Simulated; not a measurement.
Start from SrTe in the rock salt structure (space group Fm-3m, No. 225).

```xyz
2
Lattice="0.0000 3.3595 3.3595 3.3595 0.0000 3.3595 3.3595 3.3595 0.0000" Properties=species:S:1:pos:R:3 pbc="T T T"
Sr     0.0000     0.0000     0.0000
Te     3.3595     3.3595     3.3595
```

Cartesian axes are those of the cell as printed.

Level of theory: PBE, PAW, cutoff 420 eV, no spin-orbit coupling.

Base values:

| Item | Result |
|---|---|
| Electron mass | 1.3 mₑ along k, 0.26 mₑ across (at X) |
| Volume per atom | 37.92 Å³ |
| Band gap | 1.78 eV |

Now apply this change: biaxial strain +1.25 %, plane normal [111], relaxed out of plane (Cartesian); in-plane vectors clamped, the third vector and the atoms free.

Question: Predict the new electron mass, volume per atom, band gap and hole mass.

Answer: The electron mass becomes 1.3 mₑ along k, 0.27 mₑ across (at X) (base: 1.3 mₑ along k, 0.26 mₑ across (at X)); the volume per atom rises by 0.526 Å³, from 37.92 Å³ to 38.44 Å³; the band gap drops by 0.04 eV to 1.74 eV; the hole mass comes out as 0.19 mₑ out of plane, 0.63 mₑ in plane (at Γ).

With Te present, leaving out spin-orbit coupling can change the band edges. Masses are band curvatures over ±0.01 Å⁻¹ around the edge. Along k means along the line from Γ to the band edge. Stability against distortions was not tested.
